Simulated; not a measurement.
Fe on the Si site (Fe_Si) in 4H silicon carbide (start: the Si(h) site; 96-site cell, 2×2×2 shifted sampling). Computed with PBE, PAW (plane waves to 420 eV). Total energies of the localised charge states, counted from that of charge +1, and their image corrections (point charge with alignment); the host's valence-band maximum lies at 9.362 eV on the cells' energy zero and its gap is 2.23 eV.

| charge | moment (μB) | E − E(first) (eV) | correction (eV) |
|---|---|---|---|
| +1 | 1.0 | 0.000 | 0.213 |
| 0 | not spin-polarised | 9.938 | 0.000 |
| −1 | 5.0 | 20.677 | 0.107 |

Derive the transition levels above the valence-band maximum and say which of them are thermodynamic.

A level is the Fermi energy at which two charges have equal formation energy: ε(q/q′) = [E(q′) + corr(q′) − E(q) − corr(q)] / (q − q′) − E_VBM.
ε(+1/0) = [(9.938 + 0.000) − (0.000 + 0.213)] / 1 − 9.362 = 0.36 eV
ε(0/−1) = [(20.677 + 0.107) − (9.938 + 0.000)] / 1 − 9.362 = 1.48 eV
Thermodynamic levels at least 0.1 eV inside the gap: (+1/0) at 0.36 eV; (0/−1) at 1.48 eV. They hold to tenths of an eV in this cell. Only the charges listed were compared. Charge −2 has its level within 0.1 eV of a band edge or past it. Flagged in the runs: a host whose relaxation on this sampling wasn't shown to rest, host ions not shown at rest.
